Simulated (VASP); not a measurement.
# Be2C: transverse stress against strain

Be2C (antifluorite, Fm-3m, 6.761 Å³/atom and stress up to 0.18 GPa in the relaxed cell, cube axes along x, y and z) under a strain ε along a cube axis (axis z), the other axes held. PBE in VASP (plane waves, PAW), 600 eV, 12×12×12 Γ-centred mesh, Gaussian smearing 0.05 eV; ions are relaxed, or left where forces stay under 0.02 eV/Å, within the symmetry of each cell. Stress is positive for a compressed cell.

Here s stands for strain and y for stress xx.

| strain (%) | stress xx (GPa) |
|---|---|
| -3.00 | ? |
| -1.50 | 0.49 |
| -1.00 | 0.37 |
| -0.50 | 0.27 |
| 0.00 | 0.18 |
| 0.50 | 0.09 |
| 1.00 | 0.02 |
| 1.50 | -0.04 |

Fit y of the 7 rows that show it with a straight line. Means: s 0, y 0.197. About the means, the sum of products is -1.2350 and the sum of squares of s is 7.0000; the slope is their ratio. Least squares gives y = 0.197 - 0.1764·s. Residuals (row less fit): 0.028, -0.003, -0.015, -0.017, -0.019, -0.001, 0.028; standard error 0.022 (degrees of freedom: 5). The slope gives the elastic constant C12 = 17.6 ± 0.8 GPa (± standard error of the fit, which holds the terms cut off).

### Question
Predict the withheld y at s = -3.00 from the fit, and compare with the calculation.

### Answer
y = 0.197 - 0.1764 × (-3.0) = 0.726 GPa. The calculation gives 0.92 GPa, 0.194 GPa above the prediction (20.2 % of the range of y in the table). The row lies outside the fitted rows, so this is an extrapolation. From the scatter of the fitted rows alone, a prediction at this place has a standard error of 0.035 GPa, so the miss is 5.5 times that.

A polynomial of degree 2 through the 12 other runs of the series gives 0.91 there, so most of the miss is curvature that the fit leaves out. Rows are the converged runs of the series near zero and its far end, less any whose ions stayed unrelaxed beside relaxed ones; series whose fitted rows scatter by over a few per cent of the range, as at a crossing or softening among them, aren't shown in this form. Most that stay on the fit to the last digits aren't either.
